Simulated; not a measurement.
**How the band gap of rutile MgH₂ moves with the method**

No measured value is used here.

| level (code) | value (eV) |
|---|---|
| LDA | 3.36 (indirect) |
| PBE | 3.74 (indirect) |
| r²SCAN | (withheld) |
| PBE0 | (withheld) |
| Hartree–Fock | 12.03 (indirect) |
| G0W0@PBE | 5.85 (indirect) |

Q: Some entries are withheld; supply them.

A: 
- r²SCAN, value (eV): 4.37 (indirect)
- PBE0, value (eV): 5.56 (indirect)

Computed values are for a static lattice.  The G0W0 gap is extrapolated to the complete basis; its band edges lie off the k mesh, which matters at the level of 0.08 eV. Values are at the measured cell. Cutoffs and k meshes differ between the levels. The program's density-functional and Hartree–Fock values are scalar-relativistic unless marked +SOC, with PAW data made under PBE.
